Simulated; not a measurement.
# Dislocation cores: SiC (wurtzite, 2H), 1/3<11-20> screw dipole

Computed with PBE (plane waves to 420 eV, PAW).

Two lines of opposite Burgers vector (3.092 Å) along the third cell vector, in a periodic array with alternating signs; 192 atoms, 1 lattice period(s) along the line, lines started 15.223 Å apart from the isotropic elastic field, cell sheared by the plastic strain and held. Neutral cell; one period admits no reconstruction along the line. Start: cut on the prismatic plane, start 0.05 of the period. The relaxation kept the symmetry of its start, so a lower minimum of less symmetry isn't excluded. k-points: Γ-centred 1×1×7 mesh; occupations: Fermi-Dirac, 0.050 eV; spin polarisation not allowed. Spin-orbit coupling is left out.

The search over starts was small; the energy is an upper bound for this cell.

energy over the perfect cell per length of line (core and elastic energy of this array): 2.089 eV/Å
distance between the nearest two lines after relaxation: 15.2 Å
pressure of the held cell: -0.21 GPa
place of the lines against their start: within 1.6 Å
number of neighbours within 2.254 Å: 4 for 192 atoms
mean C-Si distance (least to greatest): 1.901 Å (1.816 to 2.102)
Kohn-Sham gap of the cell on its k-mesh: 1.90 eV
weight of the highest filled level on the atoms near the cores: 0.33
weight of the lowest empty level on the atoms near the cores: 0.60
